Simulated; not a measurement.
MgSe (model structure, started from the alpha GeTe type, Fm-3m, No. 225, 2 atoms in the cell) was calculated with PBE (plane waves, PAW).

Run with plane-wave cutoff 500 eV, 12×12×12 k mesh, Fermi–Dirac smearing 0.05 eV, scalar-relativistic PAW data made under PBE.

Cell (relaxed at this level):

MgSe is taken in the cubic space group Fm-3m (No. 225), the rock salt structure, Pearson symbol cF8. Cell: a = b = c = 5.509 Å, α = β = γ = 90.00°. Mg on 4b has 6 Se at 2.754 Å (octahedral). Se on 4a has 6 Mg at 2.754 Å (octahedral). (Neighbours: up to the widest gap in distance over summed covalent radii, below 1.35, at either atom; cation-cation and far metal-metal contacts left out.)
(The calculation used a cell of 2 atoms; values per cell refer to that cell.)

### Question
Estimate the band gap that the calculation returns.

### Answer

- band gap = 1.77 eV (on the SCF k mesh)

Spin–orbit coupling is not included.

The result took around 40 core-seconds (rough).

A model structure was made by putting elements into a prototype or built by hand; here it ended with the formula and space group of a phase in our tables.
